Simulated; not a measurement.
Functionals compared on CH3 on the 1x1 (100) surface of rock-salt TiC (cut with top plane C + Ti), one in a 2x2 cell, started at the site 'top C', in the program (plane waves, PAW). The structure was relaxed with PBE; the other rows are single points on it, each with its references at the same level. Cutoff 420 eV (500 eV for r2SCAN).

Host crystal: rock-salt TiC, a metal or without a clear band gap (PBE).

Set-up: 36 atoms, 6.6 Å thick at the start under the adsorbate (thin: gaps and levels are the slab's own); mesh 5x5x1; 0.1 eV smearing; dipole correction on; 16 atoms held, the rest relaxed; held to the start's symmetry, so lower structures may exist; spin-polarised, no spin-orbit, no U, no dispersion correction. The starting moment vanished. At the end it is bonded to C + 2 Ti. In PBE it is, or lies within 0.03 eV of, the lowest of the starts that converged. These notes are the PBE run's. r2SCAN: The program's check for a lower electronic state was not made. Adsorption energies are against CH4(g) − ½ H2(g). A negative adsorption energy means that the adsorbate is more stable on the surface than in its reference.

| functional | adsorption energy (eV) | work function of the top face (eV) | change of the work function (eV) | magnetic moment of the cell (μB) | rough cost of the single point |
|---|---|---|---|---|---|
| PBE | 0.49 | 3.42 | -1.03 | 0.00 | – |
| RPBE | 0.79 | 3.29 | -1.00 | 0.00 | around 12 core-minutes (rough) |
| r2SCAN | 0.38 | 3.42 | -1.10 | 0.00 | roughly 23 core-minutes |

The program is a first-principles code.
